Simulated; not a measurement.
Consider a 15-atom supercell of KNbO3 (space group P4mm, No. 99; a = 3.993 Å, c = 4.223 Å) at its relaxed geometry.

Method: PBE (plane waves to 420 eV, PAW, spin-orbit coupling left out).

Before the change:

- Pressure: 0.0 GPa
- Mean distance from the defect site to its nearest host atoms: 1.83 Å

Now apply this change: one O atom is removed, atoms relaxed at fixed cell, starting from a slightly rattled geometry.

Task: Estimate the effect on the pressure.

Result: The pressure goes from zero to 1.4 GPa.

Task: Predict the new mean distance from the defect site to its nearest host atoms.

Result: The mean distance from the defect site to its nearest host atoms increases by 0.475 Å (1.83 Å → 2.31 Å).

Task: What does the calculation give for the largest displacement of a host atom from its site in the perfect cell after the change?

Result: The largest displacement of a host atom from its site in the perfect cell comes out as 0.48 Å.

The magnetic state is the one reached from the starting moments; the real material's order can differ, and small cells can't hold many antiferromagnetic ones. The cell is small, so the values are those of an ordered compound at a high defect concentration; dilute-limit values will differ. A case with no gap was solved on a k-mesh chosen for an insulator, which is coarse for it. No Hubbard U is applied, and correlation can decide whether such a compound is a metal. The defect cell is spin-polarised and ends with 0.8 μB, a fractional moment that hangs on the mesh and smearing. This is not the structure that KNbO3 has at room temperature and ambient pressure.

The program is a first-principles code.
